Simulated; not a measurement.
# SrTe: response to strain

Consider SrTe in the rock salt structure (space group Fm-3m, No. 225).

```xyz
2
Lattice="0.0000 3.3595 3.3595 3.3595 0.0000 3.3595 3.3595 3.3595 0.0000" Properties=species:S:1:pos:R:3 pbc="T T T"
Sr     0.0000     0.0000     0.0000
Te     3.3595     3.3595     3.3595
```

Cartesian axes are those of the cell as printed.

Strains are applied to the cell and any free atomic positions relax; under biaxial strain the out-of-plane vector relaxes too; under stress the whole cell relaxes.

Computed with an electronic-structure code, PBE, PAW, cutoff 420 eV, spin-orbit coupling left out.

Notes on the quantities. energy relative to the base: free energy F.

```csv
case,band gap,energy relative to the base,gap character
base,1.78 eV,0 meV/atom,–
"biaxial strain +1.62 %, plane normal [001], relaxed out of plane",1.83 eV,+4.9 meV/atom,"indirect, Γ → M"
"biaxial strain −3.23 %, plane normal [111], relaxed out of plane",1.57 eV,+14 meV/atom,"indirect, Γ → F"
"biaxial strain +4.22 %, plane normal [111], relaxed out of plane",1.64 eV,+22 meV/atom,"indirect, Γ → F"
uniaxial strain ε_xx = −0.58 %,1.77 eV,+0.3 meV/atom,"indirect, Γ → M"
tensor shear ε_yz = +0.46 %,…,+0.1 meV/atom,"indirect, Γ → X"
"uniaxial stress, 3 GPa compression along z",1.68 eV,+11 meV/atom,"indirect, Γ → M"
```

Complete the table.


- tensor shear ε_yz = +0.46 %, band gap: 1.76 eV

With Te present, leaving out spin-orbit coupling can change the band edges. Stability under load was not tested beyond the relaxation. k-point labels follow each cell's own Brillouin zone.
